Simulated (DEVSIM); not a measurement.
Device: Ru/ZrO2/p-Ge capacitor, at 300 K.

```csv
layer (left to right),material,thickness (nm),Na (cm⁻³)
1,ZrO2,5.50,-
2,Ge,380,1.2e18
```

Metal gate on the left, work function 4.7 eV. Fixed charge at the semiconductor interface -6.6e11 cm⁻² (in units of +e); no interface traps.

Constants are typed, rounded textbook-type inputs, not results; the design itself was drawn at random and stands for no fabricated device. Values at 300 K.

```
parameter      ZrO2       Ge
-------------  ----  -------
gap (eV)        5.7    0.664
affinity (eV)   2.6        4
permittivity     25       16
Nc (cm⁻³)         -  1.04e19
Nv (cm⁻³)         -     6e18
```

DEVSIM, 1D Poisson equation in equilibrium, Boltzmann statistics, complete ionisation; no quantum confinement or tunnelling. Metal contacts follow the ideal Schottky-Mott rule: no Fermi-level pinning, no interface dipoles.

Tabulate band edges, carrier densities and field at 0.55 V on the gate.

Energies count from the Fermi level of the right contact; mesh points crowd at the junctions.

```
x (μm)     Ec (eV)  Ev (eV)  n (cm⁻³)  p (cm⁻³)  field (V/cm)
---------  -------  -------  --------  --------  ------------
0.000        1.550   -4.150     < 1e2     < 1e2        240000
0.0007967    1.569   -4.131     < 1e2     < 1e2        240000
0.001902     1.595   -4.105     < 1e2     < 1e2        240000
0.003274     1.627   -4.073     < 1e2     < 1e2        240000
0.004807     1.663   -4.037     < 1e2     < 1e2        240000
0.005540     0.281   -0.383    2.0e14    2.2e12        290000
0.006474     0.307   -0.357    7.1e13    6.1e12        280000
0.008979     0.373   -0.291    5.5e12    7.9e13        250000
0.01257      0.453   -0.211    2.5e11    1.7e15        200000
0.01944      0.557   -0.107     4.6e9    9.6e16        110000
0.03112      0.616   -0.048     4.7e8    9.3e17         14000
0.06248      0.622   -0.042     3.6e8    1.2e18            12
0.1074       0.622   -0.042     3.6e8    1.2e18           ≈ 0
0.1871       0.622   -0.042     3.6e8    1.2e18           ≈ 0
0.2924       0.622   -0.042     3.6e8    1.2e18           ≈ 0
0.3335       0.622   -0.042     3.6e8    1.2e18           ≈ 0
0.3567       0.622   -0.042     3.6e8    1.2e18           ≈ 0
0.3698       0.622   -0.042     3.6e8    1.2e18           ≈ 0
0.3789       0.622   -0.042     3.6e8    1.2e18           ≈ 0
0.3823       0.622   -0.042     3.6e8    1.2e18           ≈ 0
0.3842       0.622   -0.042     3.6e8    1.2e18           ≈ 0
0.3855       0.622   -0.042     3.6e8    1.2e18           ≈ 0
```
